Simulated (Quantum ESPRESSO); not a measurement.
## Relaxation of the atoms of Al₃Sc (Pm-3m, 4 atoms in the cell) at several settings

```
Al3Sc
1.0
    4.16847     0.00000     0.00000
    0.00000     4.16847     0.00000
    0.00000     0.00000     4.16847
Sc Al
1 3
Cartesian
  0.00000   0.00000   0.00000
  0.00000   2.08424   2.08424
  2.08424   0.00000   2.08424
  2.08424   2.08424   0.00000
```

Base: Quantum ESPRESSO 7.5 with PBE, GBRV 1.5 ultrasoft (PBE) pseudopotentials. Its settings: ecutwfc = 50 Ry; ecutrho = 400 Ry; occupations = smearing; smearing = marzari-vanderbilt; degauss = 0.0099958 Ry; potentials = {Sc: sc_pbe_v1.uspp.F.UPF, Al: al_pbe_v1.uspp.F.UPF}; K_POINTS = automatic 6 6 6 0 0 0; conv_thr = 1e-10 Ry. Starting volume 18.11 Å³ per atom.

Each line gives the change from the base single point and the result:

- atoms moved at random; calculation: scf → relax; tprnfor: true → default; tstress: true → default; conv_thr: 1e-10 Ry → 7.3e-05 Ry; forc_conv_thr: default → 0.0012 Ry/bohr: largest force (vector length) 0.015 eV/Å; relaxation steps 8; free energy against the base single point 0.0 meV/atom.
- atoms moved at random; calculation: scf → relax; tprnfor: true → default; tstress: true → default; forc_conv_thr: default → 0.0039 Ry/bohr: largest force (vector length) 0.036 eV/Å; relaxation steps 7; free energy against the base single point 0.0 meV/atom.

The starting cell has typed, rounded lattice constants, without a prior relaxation at this level. Its lattice was rescaled by a random factor within 2.5 % of one.

Left out of this page: 1 run of the series outside the window shown, repeating another row's setting, or not comparable.
